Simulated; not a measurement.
## What Zn interstitial (started 2.01 Å from the nearest host atom), symmetric start does to ZnO

Consider a 16-atom supercell of ZnO in the wurtzite structure (space group P6_3mc, No. 186; a = 3.280 Å, c = 5.293 Å) at its relaxed geometry.

Now apply this change: one Zn atom is added in an open site, starting 2.01 Å from the nearest host atom, atoms relaxed at fixed cell.

All numbers come from Kohn–Sham DFT with the PBE functional, run with PAW and 420 eV plane waves, scalar-relativistic without spin-orbit coupling. Settings: 6×6×6 k-points, 0.01 eV Fermi–Dirac smearing.

| quantity | base | changed | shift |
|---|---|---|---|
| pressure | 0.0 GPa | 13.7 GPa | +13.7 GPa |
| final site of the added atom | – | 3 O at 2.09 Å (trigonal pyramidal) | – |

Cost of the whole job for the changed cell (relaxation, final SCF and bands): very roughly 18 core-minutes.

The cell is small, so the values are those of an ordered compound at a high defect concentration; dilute-limit values will differ. The defect started on the symmetric site and kept its symmetry, so it may sit on a saddle. The neutral defect cell was run spin-polarised from non-zero starting moments, which died away: it ends with 0.0 μB.
